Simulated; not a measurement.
```yaml
crystal:
  lattice:
    - [4.67743, 0.00000, 0.00000]
    - [-2.33872, 4.05078, 0.00002]
    - [0.00000, 2.70058, 15.30683]
  atoms:
    - { symbol: Cd, position: [0.99993, 0.99986, 0.00021] }
    - { symbol: Te, position: [0.93741, 0.87482, 0.18777] }
    - { symbol: Cd, position: [0.58324, 0.16649, 0.25027] }
    - { symbol: Te, position: [0.52085, 0.04170, 0.43745] }
    - { symbol: Cd, position: [0.16670, 0.33340, 0.49991] }
    - { symbol: Te, position: [0.10430, 0.20859, 0.68711] }
    - { symbol: Cd, position: [0.75005, 0.50010, 0.74984] }
    - { symbol: Te, position: [0.68752, 0.37504, 0.93744] }
```

Level of theory: PBE (plane waves to 420 eV, PAW). Scalar-relativistic, without spin–orbit coupling; with elements this heavy it can move edges by tenths of an eV. Its k-point mesh 9×9×3, Fermi–Dirac width 0.01 eV.

**Question.** Which polytype is this, and how does it compare with the cubic form?

**Answer.** CdTe 12R (hcch), stacking ACBABACBCBAC, hexagonality 50 %, space group R3m (a stacking that need not occur in nature); +1.9 meV/atom against 3C, layer spacing over a = 0.8181 (ideal 0.8165), PBE gap 0.60 eV.
